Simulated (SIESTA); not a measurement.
Checking a run of SIESTA on Ni₂ClO₃ (Pnma, 24 atoms in the cell). The aim is a self-consistent single point with DFT, GGA PBEsol, numerical atomic orbitals DZP, PseudoDojo PBEsol standard norm-conserving potentials (rewritten from UPF to PSML).

Cell that was meant: a = 5.7829 Å, b = 6.3418 Å, c = 8.3560 Å, α = 90.00°, β = 90.00°, γ = 90.00°.

Part of the input:

```
SCF.Mixer.Method             Broyden
SCF.Mixer.Weight             0.1
SCF.Mixer.History            6
SCF.DM.Tolerance             1.0E-01
SCF.H.Tolerance              1.0 eV
Diag.ParallelOverK           true
WriteForces                  true
Charge.Mulliken              end
```

Log, with long lists cut:

```
reinit: Reading from file input.fdf

reinit: System Name: Ni2ClO3
reinit: System Label: siesta

NOTE on units for spin output:
   [... lines left out ...]
        0.000000    0.000000    8.355977

outcell: Cell vector modules (Ang)   :    5.782900    6.341844    8.355977
outcell: Cell angles (23,13,12) (deg):     90.0000     90.0000     90.0000
outcell: Cell volume (Ang**3)        :    306.4492
new_DM -- step:     1
Initializing Density Matrix...

Attempting to read DM from file... Failed...
DM filled with atomic data (user-defined):

InitMesh: MESH = 64 x 72 x 90 = 414720
InitMesh: Mesh cutoff (required, used) =   300.000   320.621 Ry

stepf: Fermi-Dirac step function
        iscf     Eharris(eV)        E_KS(eV)     FreeEng(eV)     dDmax    Ef(eV) dHmax(eV)
   scf:    1   -42916.235434   -43391.400489   -43392.805329  0.603098 -1.138648 37.877920
     spin moment: {S} , |S| = {        0.0        0.0   21.78150 }    21.78150
   scf:    2   -43691.143182   -43564.031239   -43565.179697  0.353133 -3.458251 19.572606
     spin moment: {S} , |S| = {        0.0        0.0   12.46353 }    12.46353
   scf:    3   -43504.928475   -43605.398892   -43605.750355  0.277540 -5.038461 12.049098
   [... lines left out ...]
     spin moment: {S} , |S| = {        0.0        0.0    6.92620 }     6.92620
   scf:    7   -43633.612112   -43627.062020   -43627.367830  0.087808 -4.970077  6.206447
     spin moment: {S} , |S| = {        0.0        0.0    4.59924 }     4.59924
   scf:    8   -43631.199730   -43630.447250   -43630.709376  0.044187 -5.136947  1.240447
     spin moment: {S} , |S| = {        0.0        0.0    4.22361 }     4.22361
   scf:    9   -43630.608537   -43630.635162   -43630.889694  0.018231 -5.158143  0.777978
     spin moment: {S} , |S| = {        0.0        0.0    4.10802 }     4.10802
SCF Convergence by DM+H criterion
max |DM_out - DM_in|         :     0.0182307857
max |H_out - H_in|      (eV) :     0.7779775071
SCF cycle converged after 9 iterations

Using DM_out to compute the final energy and forces

siesta: E_KS(eV) =           -43630.6352

siesta: E_KS - E_eggbox =    -43630.6352

siesta: Atomic forces (eV/Ang):
     1    0.000000   -0.000000   -0.000000
     2   -0.000000   -0.000000   -0.000000
     3   -0.000000   -0.000000   -0.000000
   [... 21 lines left out ...]
   Tot    0.000000    0.000000    0.000004
   Max    0.725511
   Res    0.317160    sqrt( Sum f_i^2 / 3N )
   Max    0.725511    constrained

Stress tensor Voigt[x,y,z,yz,xz,xy] (kbar):      134.90      141.00      143.30       -0.00       -0.00       -0.00
   [... lines left out ...]
siesta: FreeEng =    -43630.889694
siesta: Cell volume =        306.449187 Ang**3
siesta:        -139.73361598       -138.13429938  kBar
   [... lines left out ...]
    18    -0.374217    6.374217   -0.071778  O
    19    -0.374217    6.374217   -0.071778  O
    20    -0.374217    6.374217   -0.071778  O
    21    -0.374217    6.374217   -0.071778  O
    22    -0.374217    6.374217   -0.071778  O
    23    -0.374217    6.374217   -0.071778  O
    24    -0.374217    6.374217   -0.071778  O
 Total    -0.000000                4.108018
```

Problem. Is this run sound? If not, what is wrong?

Solution. The run is not sound. The fault is a convergence threshold that is too loose. A loop that stops early leaves an energy error of second order in the density error, but errors of first order in forces and stress. To fix it, tighten the threshold. The run converged in 9 iterations without an error; against the sound input the free energy rises by 8.8 meV/atom, the pressure goes from -14.40 to -13.97 GPa, the largest force moves little (0.729 to 0.733 eV/Å), the gap on the mesh goes from 0.195 to 0.058 eV and the net moment from 3.61 to 4.11 μB per cell. The moments by site are further off: half of the Ni atoms show 0.28 μB, where the sound run has -0.02 μB.

The sound input it was made from differs as follows (other fixes are possible):
```diff
-SCF.DM.Tolerance             1.0E-01
-SCF.H.Tolerance              1.0 eV
+SCF.DM.Tolerance             1.0E-04
```

With that input, the run converged in 29 iterations: free energy E − TS -43631.1000 eV; top of the valence band (on the code's own zero) -5.08 eV; gap on the k-point mesh 0.19 eV; pressure -14.40 GPa; largest force (vector length) 0.729 eV/Å (DFT, GGA PBEsol, numerical atomic orbitals DZP, PseudoDojo PBEsol standard norm-conserving potentials (rewritten from UPF to PSML)).

On the sound input: the starting cell comes from a database of computed structures (which also holds hypothetical and non-ambient phases and stackings), without a prior relaxation at this level. Its lattice was rescaled by a random factor within 2.5 % of one. The atoms sit as in atacamite-type Ni₂Cl(OH)₃ with the hydrogen left out, so the compound is best taken as hypothetical. The run started ferromagnetic, with 2 μB on each Ni; other magnetic orders were not searched systematically. The Fermi–Dirac smearing of 100 meV is comparable to the gap, so states on both sides of it are partly filled and the net moment is not a whole number. Values carry the incompleteness of an atom-centred basis. With a pressure of about -14 GPa the cell is away from its equilibrium volume at this level. The shifted mesh does not hold Γ, so a gap read on it misses any band edge there.
